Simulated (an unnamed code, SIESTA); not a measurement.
# One structure in several programs: Sr2CuO4 (I4/mmm, 7 atoms in the cell)

Self-consistent single point. Both runs are non-magnetic; no magnetic order was tried.

```
CELL_PARAMETERS angstrom
     -1.88830     1.88830     6.01980
      1.88830    -1.88830     6.01980
      1.88830     1.88830    -6.01980
ATOMIC_POSITIONS crystal
  Sr 0.35902 0.35902 0.00000
  Sr 0.64098 0.64098 0.00000
  Cu 0.00000 0.00000 0.00000
  O  0.50000 0.00000 0.50000
  O  0.00000 0.50000 0.50000
  O  0.15599 0.15599 0.00000
  O  0.84401 0.84401 0.00000
```

Shared settings, as the unnamed code writes them: kpoints.mp_grid.grid = 7 7 7; magnetization.spin_orbit = true; scf.occupations.method = gaussian; scf.occupations.width = 0.0073 Ry. Potentials and cutoffs stand in the table.

```csv
code,model,pressure (GPa),largest force (eV/Å),cutoff
SIESTA,"GGA PBEsol with spin-orbit coupling, numerical atomic orbitals TZP, PseudoDojo PBEsol fully relativistic norm-conserving potentials (rewritten from UPF to PSML)",–,0.624,grid 400 Ry
unnamed code,"PBEsol with spin-orbit coupling, PAW files made with PBE",5.66,0.388,default
```

Size of the force on each atom (eV/Å): Sizes of forces hide their directions: on Sr the two programs' forces point in opposite directions, on O6 and O7 in the same one.

```csv
code,Sr1,Sr2,Cu3,O4,O5,O6,O7
SIESTA,0.326,0.326,0.000,0.000,0.000,0.624,0.624
unnamed code,0.128,0.128,0.000,0.000,0.000,0.388,0.388
```

A dash marks a value that a program does not give, or that is left out as unsure. The unnamed code's pressure is given without the Pulay correction for its finite basis; with it, it is 6.07 GPa.

The spread over the programs that give each value: largest force within 0.236 eV/Å.

SIESTA uses small atom-centred bases, whose incompleteness enters pressures, forces and empty levels differently from a plane-wave cutoff.

The starting cell comes from a database of computed structures (which also holds hypothetical and non-ambient phases and stackings), without a prior relaxation at this level. Its lattice was rescaled by a random factor within 2.5 % of one.

Keys are those of the unnamed code.
